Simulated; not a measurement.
Start from ZnS in the zinc blende structure (space group F-43m, No. 216; a = 5.443 Å). Axes: x, y, z lie along the cube axes.

The values are results of DFT with PBE, PAW potentials and a 420 eV plane-wave cutoff, no SOC, earlier PAW set, not measurements.

Strains are applied to the cell and any free atomic positions relax; under biaxial strain the out-of-plane vector relaxes too; under stress the whole cell relaxes.

One change was made to it. Results:

The energy goes up by 1.2 meV/atom; the volume per atom drops by 0.10 Å³ (20.16 Å³ → 20.06 Å³); the band gap drops by 0.04 eV (2.01 eV → 1.97 eV).

### Question
What was done to the base?
(A) uniaxial strain ε_yy = +0.56 %
(B) isotropic strain +1.88 %
(C) biaxial strain −1.25 %, plane normal [001], relaxed out of plane
(D) uniaxial stress, 1 GPa compression along z

### Answer
D, uniaxial stress, 1 GPa compression along z. For comparison, the volume per atom in the other runs: biaxial strain −1.25 %, plane normal [001], relaxed out of plane gives 19.94 Å³; uniaxial strain ε_yy = +0.56 % gives 20.28 Å³; isotropic strain +1.88 % gives 21.32 Å³.

Beyond what the load breaks, stability against distortions was not tested.
